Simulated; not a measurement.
SrO (Fm-3m), PBEsol, rigid bands run with an electronic-structure code: N_c = 3.39e19 cm⁻³ at 300 K and an electron conductivity mass of 0.509 mₑ.

For 1e16 electrons per cm³ at 300 K, place the Fermi level, estimate the Seebeck coefficient of a parabolic band with constant τ, and give mobility and conductivity for τ = 50 fs.

The level lies k_BT ln(N_c/n) = 0.210 eV below the conduction-band minimum. S ≈ −(k_B/e)[ln(N_c/n) + 5/2] = -916 μV/K, against -912 μV/K from the full bands (mean over directions). μ = eτ/m = 173 cm²/(V·s) and σ = neμ = 0.277 S/cm. τ is assumed, not computed.

Band transport and this doping are assumed; polarons and phonon drag are left out. Spin-orbit coupling is left out.
